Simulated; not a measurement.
```xyz
12
Lattice="2.7252 0.0000 0.0000 -1.3626 2.3601 0.0000 0.0000 0.0000 26.4033" Properties=species:S:1:pos:R:3 pbc="T T T"
Rh     0.0000     0.0000     0.0000
Rh     0.0000     1.5734     2.1985
Rh     0.0000     0.0000     4.4065
Rh     0.0000     1.5734     6.6008
Rh     0.0000     0.0000     8.7951
Rh     0.0000     1.5734    11.0032
Rh     0.0000     0.0000    13.2016
Rh     0.0000     3.1467    15.4001
Rh     0.0000     0.0000    17.6082
Rh     0.0000     3.1467    19.8025
Rh     0.0000     0.0000    21.9968
Rh     0.0000     3.1467    24.2048
```

Level of theory: PBE (plane waves to 420 eV, PAW). No spin–orbit coupling. Its k-point mesh 27×27×4, Fermi–Dirac width 0.1 eV.

Problem. This stack holds a planar fault. Which, and at what energy?

Solution. 2 × I1 fault in 2H of Rh (in a parent form that need not be the stable one), layers chhhhhchhhhh; about -70 mJ/m² each.
